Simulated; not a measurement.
Zr2Si (I4/mcm, No. 140, 6 atoms in the cell; start mp-1278)

The numbers are results of r²SCAN (PAW), not measurements.

Run with plane-wave cutoff 560 eV, 14×14×14 k mesh, Fermi–Dirac smearing 0.05 eV, scalar-relativistic PAW data made under PBE.

Cell (relaxed at this level):

```
Zr2Si
1.0
   -3.31427     3.31427     2.64979
    3.31427    -3.31427     2.64979
    3.31427     3.31427    -2.64979
Zr Si
4 2
Direct
  0.15759   0.65759   0.81518
  0.84241   0.34241   0.18482
  0.65759   0.84241   0.50000
  0.34241   0.15759   0.50000
  0.75000   0.75000   0.00000
  0.25000   0.25000   0.00000
```

```json
{
  "band_gap": "zero (no gap)",
  "bulk modulus B0": "131 GPa"
}
```

Note: the relaxation could not lower the start's symmetry, so the cell can be a saddle point above a distorted one; the bulk modulus is −V dP/dV from two relaxed cells at ±2 % in volume.

Spin–orbit coupling is not included.

The result took very roughly 5 core-minutes.

A start named mp-… is a Materials Project structure, which need not be a measured phase.

The program is a first-principles code.
